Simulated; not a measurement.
Results of r²SCAN (PAW) for LaI₃ (Cmcm, No. 63; cell taken from a computed entry).

Settings: plane-wave cutoff 500 eV, 10×10×4 k mesh (along the axes of the cell as run), Fermi–Dirac smearing 0.05 eV, scalar-relativistic PAW data made under PBE.

Cell (relaxed at this level):

```
CELL_PARAMETERS angstrom
      2.22645    -7.31850     0.00000
      2.22645     7.31850     0.00000
      0.00000     0.00000    10.17482
ATOMIC_POSITIONS crystal
  La 0.25784 0.74216 0.25000
  La 0.74216 0.25784 0.75000
  I  0.64841 0.35159 0.43403
  I  0.35159 0.64841 0.56597
  I  0.35159 0.64841 0.93403
  I  0.64841 0.35159 0.06597
  I  0.08529 0.91471 0.75000
  I  0.91471 0.08529 0.25000
```

Estimate the band gap that the calculation returns.


- band gap = 2.35 eV (on the SCF k mesh)

Note: the relaxation could not lower the start's symmetry, so the cell can be a saddle point above a distorted one.

Spin–orbit coupling is not included; with these elements it can move the gap by several tenths of an eV or more.

Static lattice: no zero-point or thermal effects.
